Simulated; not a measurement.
## What uniaxial strain ε_xx = +2.40 % does to BN

Take BN in the wurtzite structure (space group P6_3mc, No. 186; a = 2.5232 Å, c = 4.1751 Å) as the base. Axes: x lies along a and z along c of the hexagonal cell.

Modification: the cell is stretched by 2.40 % along x with no lateral relaxation; the atoms relax in the strained cell.

All numbers come from LDA (PAW; 420 eV plane waves; spin-orbit coupling left out). Γ-centred 15×15×8 mesh, Fermi–Dirac width 0.05 eV.

| quantity | base | changed | shift |
|---|---|---|---|
| volume per atom | 5.76 Å³ | 5.89 Å³ | +0.138 Å³ |
| shortest interatomic distance | 154.8 pm | 155.2 pm | +0.32 pm |
| energy relative to the base (free energy F) | 0 meV/atom | +9.7 meV/atom | +9.7 meV/atom |
| pressure (mean of the normal stresses, compression positive) | 0.00 GPa | -8.93 GPa | -8.93 GPa |
| band gap | 4.93 eV | 4.94 eV | +0.01 eV |
| gap character | – | indirect, Γ → (1/3, 1/3, 0), which was K in the base | – |
| smallest direct gap | 8.29 eV | 7.90 eV | -0.382 eV |
| electron mass | 0.30 mₑ along c, 0.50 mₑ across (at K) | 0.29 mₑ along z, 0.48 mₑ across (off the special points) | – |
| hole mass | – | 0.38 mₑ along y, 1.2 mₑ across (at Γ) | – |
| valence-band top at Γ (three highest levels, from the VBM) | 0.00, 0.00, -0.29 eV | 0.00, -0.17, -0.31 eV | – |
| stress (xx, yy, zz, yz, xz, xy; compression positive) | – | (-21.95, -3.33, -1.51, 0.00, 0.00, 0.00) GPa | – |

Final structure:

```
CELL_PARAMETERS angstrom
      2.58376     0.00000     0.00000
     -1.29188     2.18516     0.00000
      0.00000     0.00000     4.17514
ATOMIC_POSITIONS crystal
  B  0.33349 0.66698 0.00016
  B  0.66651 0.33302 0.50016
  N  0.33229 0.66459 0.37484
  N  0.66771 0.33541 0.87484
```

The strained cell's conduction-band edge is read at a mesh point. Symmetry no longer pins the minimum there, so it may lie slightly to the side and lower, and the small gap shift has no certain sign. Effective masses come from finite differences of ±0.01 Å⁻¹. Whether these cells are dynamically stable was not tested. k-point labels follow each cell's own Brillouin zone.
